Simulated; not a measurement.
The H–C–H angle in a series of structures.

Cell A: a slab of C (diamond, Fd-3m) cut along (111), 93 atoms, hexagonal cell of 7.55 Å (49.3 Å²), symmetry P3m1, 9.8 Å thick under 16 Å of vacuum, in-plane vectors held at the crystal's; planes from bottom to top: H9 | C9 × 8 | H8 | CH3, its two faces unlike (dipole correction applied); added, foreign or displaced atoms, above the top plane and below the bottom plane and within the planes: six times H bound to 1 C at 1.10 Å; 11 times H bound to 1 C at 1.11 Å; three times H bound to 1 C at 1.09 Å; spin state with PBE: run without spin, k-point mesh 4×4×1.
```xyz
93
Lattice="7.5453 0.0000 0.0000 -3.7727 6.5344 0.0000 0.0000 0.0000 25.6686" Properties=species:S:1:pos:R:3 pbc="T T T"
C      0.0001    -0.0001     9.1130
C     -1.2573     2.1783     9.1109
C     -2.5151     4.3564     9.1130
C      2.5150    -0.0001     9.1130
C      1.2576     2.1784     9.1119
C      0.0002     4.3562     9.1119
C      5.0302    -0.0003     9.1109
C      3.7724     2.1783     9.1109
C      2.5149     4.3562     9.1119
C      0.0000     1.4526     9.5986
C     -1.2571     3.6300     9.5986
C     -2.5151     5.8084     9.6005
C      2.5151     1.4526     9.5986
C      1.2576     3.6302     9.5991
C      0.0004     5.8081     9.5986
C      5.0302     1.4521     9.5967
C      3.7722     3.6300     9.5986
C      2.5147     5.8081     9.5986
C      0.0000     1.4529    11.1470
C     -1.2568     3.6298    11.1470
C     -2.5151     5.8084    11.1493
C      2.5151     1.4529    11.1470
C      1.2576     3.6302    11.1482
C      0.0007     5.8079    11.1470
C      5.0302     1.4521    11.1446
C      3.7719     3.6298    11.1470
C      2.5144     5.8079    11.1470
C      0.0008     2.9047    11.6615
C     -1.2557     5.0812    11.6594
C      1.2576     0.7282    11.6594
C      2.5143     2.9047    11.6615
C      1.2576     5.0814    11.6615
C      3.7731     0.7263    11.6574
C      5.0302     2.9036    11.6574
C      3.7708     5.0812    11.6594
C      6.2873     0.7263    11.6574
C      0.0012     2.9049    13.2054
C     -1.2555     5.0811    13.2000
C      1.2576     0.7285    13.2000
C      2.5139     2.9049    13.2054
C      1.2576     5.0809    13.2054
C      3.7730     0.7263    13.1973
C      5.0302     2.9038    13.1973
C      3.7706     5.0811    13.2000
C      6.2874     0.7263    13.1973
C      0.0036     4.3542    13.7232
C      2.5148    -0.0002    13.7056
C      1.2576     2.1823    13.7232
C      2.5115     4.3542    13.7232
C      5.0302     0.0002    13.7113
C      3.7729     2.1780    13.7113
C     -2.5151     4.3567    13.7056
C      0.0003    -0.0002    13.7056
C     -1.2578     2.1780    13.7113
C     -0.0004     4.3565    15.2795
C      2.5140    -0.0006    15.2453
C      1.2576     2.1776    15.2795
C      2.5155     4.3565    15.2795
C      5.0302     0.0015    15.2580
C      3.7740     2.1774    15.2580
C     -2.5151     4.3576    15.2453
C      0.0011    -0.0006    15.2453
C     -1.2589     2.1774    15.2580
C     -0.0062     5.8159    15.7434
C      2.5185     1.4430    15.7434
C      1.2576     3.6302    15.8205
C      2.5213     5.8159    15.7434
C      5.0302     1.4521    15.7438
C      3.7822     3.6318    15.7434
C     -2.5151     5.8084    15.7333
C     -0.0034     1.4430    15.7434
C     -1.2671     3.6318    15.7434
H     -0.0318     5.8521    16.8469
H      2.5370     1.4027    16.8469
C      1.2576     3.6302    17.3671
H      2.5469     5.8521    16.8469
H      5.0302     1.4521    16.8527
H      3.8264     3.6360    16.8469
H     -2.5151     5.8084    16.8422
H     -0.0219     1.4027    16.8469
H     -1.3113     3.6360    16.8469
H      0.0010    -0.0006     8.0046
H     -1.2564     2.1788     8.0025
H     -2.5151     4.3575     8.0046
H      2.5141    -0.0006     8.0046
H      1.2576     2.1788     8.0035
H      0.0006     4.3560     8.0035
H      5.0302    -0.0013     8.0025
H      3.7715     2.1788     8.0025
H      2.5145     4.3560     8.0035
H      2.1348     3.1237    17.7782
H      1.2576     4.6433    17.7782
H      0.3803     3.1237    17.7782
```

Cell B: a slab of C (diamond, Fd-3m) cut along (111), 93 atoms, hexagonal cell of 7.55 Å (49.3 Å²), symmetry P3m1, 9.8 Å thick under 19 Å of vacuum, in-plane vectors held at the crystal's; planes from bottom to top: H9 | C9 × 8 | H8 | CH3, its two faces unlike (dipole correction applied); added, foreign or displaced atoms, above the top plane and below the bottom plane and within the planes: six times H bound to 1 C at 1.10 Å; 11 times H bound to 1 C at 1.11 Å; three times H bound to 1 C at 1.09 Å; spin state with PBE: no moments, k-point mesh 4×4×1.
```
CELL_PARAMETERS angstrom
      7.54530     0.00000     0.00000
     -3.77265     6.53443     0.00000
      0.00000     0.00000    28.32103
ATOMIC_POSITIONS crystal
  C  0.00001 0.99999 0.32580
  C  0.00004 0.33335 0.32573
  C  0.00001 0.66669 0.32580
  C  0.33331 0.99999 0.32580
  C  0.33335 0.33336 0.32576
  C  0.33335 0.66665 0.32576
  C  0.66665 0.99996 0.32573
  C  0.66665 0.33335 0.32573
  C  0.66664 0.66665 0.32576
  C  0.11115 0.22229 0.34295
  C  0.11115 0.55552 0.34295
  C  0.11111 0.88889 0.34301
  C  0.44448 0.22229 0.34295
  C  0.44444 0.55556 0.34297
  C  0.44448 0.88885 0.34295
  C  0.77778 0.22222 0.34288
  C  0.77771 0.55552 0.34295
  C  0.77771 0.88885 0.34295
  C  0.11118 0.22235 0.39762
  C  0.11118 0.55550 0.39762
  C  0.11111 0.88889 0.39770
  C  0.44450 0.22235 0.39762
  C  0.44444 0.55556 0.39766
  C  0.44450 0.88882 0.39762
  C  0.77778 0.22222 0.39754
  C  0.77765 0.55550 0.39762
  C  0.77765 0.88882 0.39762
  C  0.22237 0.44452 0.41579
  C  0.22239 0.77761 0.41572
  C  0.22239 0.11144 0.41572
  C  0.55548 0.44452 0.41579
  C  0.55548 0.77763 0.41579
  C  0.55564 0.11115 0.41565
  C  0.88885 0.44436 0.41565
  C  0.88856 0.77761 0.41572
  C  0.88885 0.11115 0.41565
  C  0.22244 0.44455 0.47031
  C  0.22241 0.77759 0.47011
  C  0.22241 0.11148 0.47011
  C  0.55545 0.44455 0.47031
  C  0.55545 0.77756 0.47031
  C  0.55562 0.11114 0.47002
  C  0.88886 0.44438 0.47002
  C  0.88852 0.77759 0.47011
  C  0.88886 0.11114 0.47002
  C  0.33365 0.66635 0.48859
  C  0.33327 0.99997 0.48796
  C  0.33365 0.33396 0.48859
  C  0.66604 0.66635 0.48859
  C  0.66669 0.00004 0.48817
  C  0.66669 0.33331 0.48817
  C  0.00003 0.66673 0.48796
  C  0.00003 0.99997 0.48796
  C  0.99996 0.33331 0.48817
  C  0.33329 0.66671 0.54353
  C  0.33315 0.99991 0.54233
  C  0.33329 0.33325 0.54353
  C  0.66675 0.66671 0.54353
  C  0.66679 0.00024 0.54278
  C  0.66679 0.33321 0.54278
  C  0.00009 0.66685 0.54233
  C  0.00009 0.99991 0.54233
  C  0.99976 0.33321 0.54278
  C  0.44421 0.89003 0.55992
  C  0.44421 0.22084 0.55992
  C  0.44444 0.55556 0.56264
  C  0.77916 0.89003 0.55992
  C  0.77778 0.22222 0.55994
  C  0.77916 0.55579 0.55992
  C  0.11111 0.88889 0.55956
  C  0.10997 0.22084 0.55992
  C  0.10997 0.55579 0.55992
  H  0.44355 0.89554 0.59889
  H  0.44355 0.21467 0.59889
  C  0.44444 0.55556 0.61725
  H  0.78533 0.89554 0.59889
  H  0.77778 0.22222 0.59909
  H  0.78533 0.55645 0.59889
  H  0.11111 0.88889 0.59872
  H  0.10446 0.21467 0.59889
  H  0.10446 0.55645 0.59889
  H  0.00009 0.99991 0.28666
  H  0.00021 0.33344 0.28659
  H  0.00009 0.66685 0.28666
  H  0.33315 0.99991 0.28666
  H  0.33338 0.33343 0.28662
  H  0.33338 0.66662 0.28662
  H  0.66656 0.99979 0.28659
  H  0.66656 0.33344 0.28659
  H  0.66657 0.66662 0.28662
  H  0.52195 0.47805 0.63176
  H  0.52195 0.71057 0.63176
  H  0.28943 0.47805 0.63176
```

Cell C: a slab of C (diamond, Fd-3m) cut along (111), 95 atoms, hexagonal cell of 7.55 Å (49.3 Å²), symmetry P3m1, 12.4 Å thick under 17 Å of vacuum, in-plane vectors held at the crystal's; planes from bottom to top: H9 | C9 × 8 | H9 | H | CH3; added, foreign or displaced atoms, above the top plane and below the bottom plane: 18 times H bound to 1 C at 1.11 Å; CH4 with no bond to the solid, its C 4.31 Å from the nearest C of the solid, one H pointing down at a surface H; spin state with PBE: run without spin, k-point mesh 4×4×1.
```
CELL_PARAMETERS angstrom
      7.54530     0.00000     0.00000
     -3.77265     6.53443     0.00000
      0.00000     0.00000    29.01905
ATOMIC_POSITIONS crystal
  C  0.00000 0.00000 0.31519
  C  0.00000 0.33333 0.31519
  C  0.00000 0.66667 0.31519
  C  0.33333 0.00000 0.31519
  C  0.33333 0.33333 0.31519
  C  0.33333 0.66667 0.31519
  C  0.66667 0.00000 0.31519
  C  0.66667 0.33333 0.31519
  C  0.66667 0.66667 0.31519
  C  0.11111 0.22222 0.33196
  C  0.11111 0.55556 0.33196
  C  0.11111 0.88889 0.33196
  C  0.44444 0.22222 0.33196
  C  0.44444 0.55556 0.33196
  C  0.44444 0.88889 0.33196
  C  0.77778 0.22222 0.33196
  C  0.77778 0.55556 0.33196
  C  0.77778 0.88889 0.33196
  C  0.11111 0.22222 0.38534
  C  0.11111 0.55556 0.38534
  C  0.11111 0.88889 0.38534
  C  0.44444 0.22222 0.38534
  C  0.44444 0.55556 0.38534
  C  0.44444 0.88889 0.38534
  C  0.77778 0.22222 0.38535
  C  0.77778 0.55556 0.38534
  C  0.77778 0.88889 0.38534
  C  0.22222 0.44444 0.40299
  C  0.22222 0.77778 0.40299
  C  0.22222 0.11110 0.40299
  C  0.55556 0.44444 0.40299
  C  0.55556 0.77778 0.40299
  C  0.55555 0.11111 0.40299
  C  0.88889 0.44445 0.40299
  C  0.88890 0.77778 0.40299
  C  0.88889 0.11111 0.40299
  C  0.22221 0.44444 0.45611
  C  0.22221 0.77779 0.45611
  C  0.22221 0.11109 0.45611
  C  0.55556 0.44444 0.45611
  C  0.55556 0.77779 0.45611
  C  0.55555 0.11111 0.45612
  C  0.88889 0.44445 0.45612
  C  0.88891 0.77779 0.45611
  C  0.88889 0.11111 0.45612
  C  0.33332 0.66668 0.47375
  C  0.33333 0.00000 0.47377
  C  0.33332 0.33330 0.47375
  C  0.66670 0.66668 0.47375
  C  0.66667 0.00000 0.47377
  C  0.66667 0.33333 0.47377
  C  0.00000 0.66667 0.47377
  C  0.00000 0.00000 0.47377
  C  0.00000 0.33333 0.47377
  C  0.33331 0.66669 0.52712
  C  0.33333 0.00000 0.52716
  C  0.33331 0.33329 0.52712
  C  0.66671 0.66669 0.52712
  C  0.66667 0.00000 0.52715
  C  0.66667 0.33333 0.52715
  C  0.00000 0.66667 0.52716
  C  0.00000 0.00000 0.52716
  C  0.00000 0.33333 0.52715
  C  0.44445 0.88887 0.54392
  C  0.44445 0.22224 0.54392
  C  0.44444 0.55556 0.54381
  C  0.77776 0.88887 0.54392
  C  0.77778 0.22222 0.54392
  C  0.77776 0.55555 0.54392
  C  0.11111 0.88889 0.54393
  C  0.11113 0.22224 0.54392
  C  0.11113 0.55555 0.54392
  H  0.44443 0.88880 0.58212
  H  0.44443 0.22230 0.58212
  C  0.44444 0.55556 0.69250
  H  0.77770 0.88880 0.58212
  H  0.77778 0.22222 0.58212
  H  0.77770 0.55557 0.58212
  H  0.11111 0.88889 0.58213
  H  0.11120 0.22230 0.58212
  H  0.11120 0.55557 0.58212
  H  0.00000 0.00000 0.27699
  H  0.99999 0.33333 0.27699
  H  0.00000 0.66666 0.27699
  H  0.33334 0.00000 0.27699
  H  0.33333 0.33333 0.27699
  H  0.33333 0.66667 0.27699
  H  0.66667 0.00001 0.27699
  H  0.66667 0.33333 0.27699
  H  0.66667 0.66667 0.27699
  H  0.52348 0.47652 0.70504
  H  0.52348 0.71363 0.70504
  H  0.28637 0.47652 0.70504
  H  0.44444 0.55556 0.58197
  H  0.44444 0.55556 0.65477
```

Computed with an electronic-structure code (plane waves, PAW), the program's default PAW set. Each column's cells are at rest at that level; cells on a host keep its relaxed lattice. Cells are local rest points, mostly with their start's symmetry. Larger cells are relaxed from a start prepared with the learned potential CHGNet, on a coarser mesh till forces fall under 0.03 eV/Å, which some starts already meet. The meshes named are those of the closing points. Atoms count as bonded under 1.18 times the sum of their covalent radii (1.35 for H and a metal); two metal atoms count in their first shell alone, and not where both have two or more other neighbours. Mean, with the range where angles differ.

Values (°):

| system | PBE+D3(BJ) |
|---|---|
| A | 106.7 |
| B | 106.7 |
| C | 109.5 |

With PBE+D3(BJ) the value is lowest for A and B and highest for C.

The program is a first-principles code.
